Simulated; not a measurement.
The reference is RbBr in the rock salt structure (space group Fm-3m, No. 225).

```yaml
crystal:
  lattice:
    - [0.00000, 3.50886, 3.50886]
    - [3.50886, 0.00000, 3.50886]
    - [3.50886, 3.50886, 0.00000]
  atoms:
    - { symbol: Rb, position: [0.00000, 0.00000, 0.00000] }
    - { symbol: Br, position: [0.50000, 0.50000, 0.50000] }
```

Cartesian axes are those of the cell as printed.

Method: plane-wave PAW DFT at the PBE level (unnamed code 420 eV), without spin-orbit coupling.

For the base:

| Quantity | Value |
|---|---|
| Band gap | 4.19 eV |

One thing is altered: tensor shear ε_xy = +2.00 % (engineering shear γ = 0.0400), atoms relaxed at fixed cell.

Problem. What does the calculation give for the band gap after the change?

Solution. The band gap shrinks by 0.04 eV, from 4.19 eV to 4.15 eV.

The cells carry an imposed strain or load. Stability against distortions was not tested.
